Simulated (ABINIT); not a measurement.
# Input and output of a self-consistent single point for H4BrN (P-43m, 6 atoms in the cell) (ABINIT)

Level of theory: PBEsol, norm-conserving pseudopotentials (PseudoDojo nc-sr-04 PBEsol standard) (plane waves; ABINIT 10.0.3).

Input as run:

```
# H4BrN, PseudoDojo nc-sr-04 PBEsol standard
pp_dirpath "./"
pseudos "H.upf, Br.upf, N.upf"
acell 7.5590934711 7.5590934711 7.5590934711
rprim
         1.0000000000    0.0000000000    0.0000000000
         0.0000000000    1.0000000000    0.0000000000
         0.0000000000    0.0000000000    1.0000000000
natom 6
ntypat 3
znucl 1 35 7
typat 1 1 1 1 2 3
xcart
         0.5968549210    0.5968549210    3.4032450790
         0.5968549210    3.4032450790    0.5968549210
         3.4032450790    3.4032450790    3.4032450790
         3.4032450790    0.5968549210    0.5968549210
         2.0000500000    2.0000500000    2.0000500000
         0.0000000000    0.0000000000    0.0000000000
      Angstrom
ecut 84 Ry
occopt 1
nband 11
kptopt 1
ngkpt 4 4 4
nshiftk 1
shiftk 0 0 0
nstep 80
tolvrs 1.0e-11
diemac 6
prtwf 0
prtden 0
enunit 2
```

The program printed (abridged):

```
 Symmetries : space group P-4 3 m (#215); Bravais cP (primitive cubic)

 -outvars: echo values of preprocessed input variables --------
            acell      7.5590934711E+00  7.5590934711E+00  7.5590934711E+00 Bohr
           diemac      6.00000000E+00
             ecut      4.20000000E+01 Hartree
           enunit           2
              ixc     -116133
         kptrlatt        4    0    0      0    4    0      0    0    4
          kptrlen      3.02363739E+01
            natom           6
            nband          11
            ngfft          48      48      48
             nkpt          10
            nstep          80
             nsym          24
           ntypat           3
          spgroup         215
           tolvrs      1.00000000E-11
            typat      1  1  1  1  2  3
             xred      1.4921000065E-01  1.4921000065E-01  8.5079000372E-01
                       1.4921000065E-01  8.5079000372E-01  1.4921000065E-01
                       8.5079000372E-01  8.5079000372E-01  8.5079000372E-01
                       8.5079000372E-01  1.4921000065E-01  1.4921000065E-01
                       5.0000000219E-01  5.0000000219E-01  5.0000000219E-01
                       2.1864963173E-09  2.1864963173E-09  2.1864963173E-09
            znucl        1.00000   35.00000    7.00000

== DATASET  1 ==================================================================

 Real(R)+Recip(G) space primitive vectors, cartesian coordinates (Bohr,Bohr^-1):
 R(1)=  7.5590935  0.0000000  0.0000000  G(1)=  0.1322910  0.0000000  0.0000000
 R(2)=  0.0000000  7.5590935  0.0000000  G(2)=  0.0000000  0.1322910  0.0000000
 R(3)=  0.0000000  0.0000000  7.5590935  G(3)=  0.0000000  0.0000000  0.1322910
 Unit cell volume ucvol=  4.3192580E+02 bohr^3
 Angles (23,13,12)=  9.00000000E+01  9.00000000E+01  9.00000000E+01 degrees

 getcut: wavevector=  0.0000  0.0000  0.0000  ngfft=  48  48  48
         ecut(hartree)=     42.000   => boxcut(ratio)=   2.17662

12 -116133 1 -1 1180                          pspcod,pspxc,lmax,lloc,mmax
     nproj     2     1     0

12 -116133 2 -1 1098                          pspcod,pspxc,lmax,lloc,mmax
     nproj     2     2     2

12 -116133 1 -1 1058                          pspcod,pspxc,lmax,lloc,mmax
     nproj     2     2     0

   2.82231887E+02                                ecore*ucvol(ha*bohr**3)

_setup2: Arith. and geom. avg. npw (full set) are    5610.703    5610.644

--- !BeginCycle
solver: {iscf: 7, nstep: 80, nline: 4, wfoptalg: 0, }
tolerances: {tolvrs: 1.00E-11, }
...

     iter   Etot(hartree)      deltaE(h)  residm     vres2
 ETOT  1  -28.382897434289    -2.838E+01 4.519E-02 4.583E+02
 ETOT  2  -28.421681578987    -3.878E-02 3.499E-03 2.739E+02
 ETOT  3  -28.479567908322    -5.789E-02 3.404E-03 1.408E+01
 ETOT  4  -28.481193479216    -1.626E-03 8.973E-04 4.964E-01
 ETOT  5  -28.481248970333    -5.549E-05 7.456E-04 1.214E-02
 ETOT  6  -28.481249745755    -7.754E-07 4.350E-04 3.192E-04
 ETOT  7  -28.481249775257    -2.950E-08 3.323E-04 3.070E-06
 ETOT  8  -28.481249775573    -3.163E-10 1.895E-04 1.745E-08
 ETOT  9  -28.481249775575    -1.734E-12 1.615E-04 4.522E-10
 ETOT 10  -28.481249775574     6.395E-13 1.476E-04 2.651E-11
 ETOT 11  -28.481249775574    -4.619E-14 1.761E-04 1.530E-13

 At SCF step   11       vres2   =  1.53E-13 < tolvrs=  1.00E-11 =>converged.

 Cartesian components of stress tensor (hartree/bohr^3)
  sigma(1 1)= -3.08807830E-05  sigma(3 2)=  0.00000000E+00
  sigma(2 2)= -3.08807830E-05  sigma(3 1)=  0.00000000E+00
  sigma(3 3)= -3.08807830E-05  sigma(2 1)=  0.00000000E+00

 ----iterations are completed or convergence reached----

 reduced coordinates (array xred) for    6 atoms
       0.149210000652      0.149210000652      0.850790003720
       0.149210000652      0.850790003720      0.149210000652
       0.850790003720      0.850790003720      0.850790003720
       0.850790003720      0.149210000652      0.149210000652
       0.500000002186      0.500000002186      0.500000002186
       0.000000002186      0.000000002186      0.000000002186
 cartesian forces (eV/Angstrom) at end:
    1      0.23781668137830     0.23781668137830    -0.23781668137830
    2      0.23781668137830    -0.23781668137830     0.23781668137830
    3     -0.23781668137830    -0.23781668137830    -0.23781668137830
    4     -0.23781668137830     0.23781668137830     0.23781668137830
    5      0.00000000000000    -0.00000000000000    -0.00000000000000
    6      0.00000000000000    -0.00000000000000    -0.00000000000000
 frms,max,avg= 1.9417651E-01 2.3781668E-01   0.000E+00  0.000E+00  0.000E+00 e/A
 length scales=  7.559093471100  7.559093471100  7.559093471100 bohr
              =  4.000099982508  4.000099982508  4.000099982508 angstroms
 Fermi (or HOMO) energy (hartree) =  -0.00180   Average Vxc (hartree)=  -0.31374
 Eigenvalues (hartree) for nkpt=  10  k points:
 kpt#   1, nband= 11, wtk=  0.01563, kpt=  0.0000  0.0000  0.0000 (reduced coord)
  -0.66965   -0.46800   -0.27572   -0.27572   -0.27572   -0.00464   -0.00464   -0.00464
   0.14844    0.24838    0.24838
 prteigrs : prtvol=0 or 1, do not print more k-points.

 Fermi (or HOMO) energy (eV) =  -0.04903   Average Vxc (eV)=  -8.53733
 Eigenvalues (   eV  ) for nkpt=  10  k points:
 kpt#   1, nband= 11, wtk=  0.01563, kpt=  0.0000  0.0000  0.0000 (reduced coord)
 -18.22205  -12.73490   -7.50260   -7.50260   -7.50260   -0.12635   -0.12635   -0.12635
   4.03920    6.75880    6.75880
 prteigrs : prtvol=0 or 1, do not print more k-points.

--- !EnergyTerms
comment             : Components of total free energy in Hartree
kinetic             :  1.38391346383723E+01
hartree             :  6.55354648968345E+00
xc                  : -9.56859700981541E+00
Ewald energy        : -1.77461516159262E+01
psp_core            :  6.53426784542831E-01
local_psp           : -2.29345028611506E+01
non_local_psp       :  7.21893798719237E-01
total_energy        : -2.84812497755744E+01
total_energy_eV     : -7.75014220455694E+02
band_energy         : -4.12051198845107E+00
...

-Cartesian components of stress tensor (GPa)         [Pressure=  9.0854E-01 GPa]
- sigma(1 1)= -9.08543850E-01  sigma(3 2)=  0.00000000E+00
- sigma(2 2)= -9.08543850E-01  sigma(3 1)=  0.00000000E+00
- sigma(3 3)= -9.08543850E-01  sigma(2 1)=  0.00000000E+00

 Calculation completed.
```

The run converged in 11 iterations.

The starting cell comes from a database of computed structures (which also holds hypothetical and non-ambient phases and stackings), without a prior relaxation at this level.
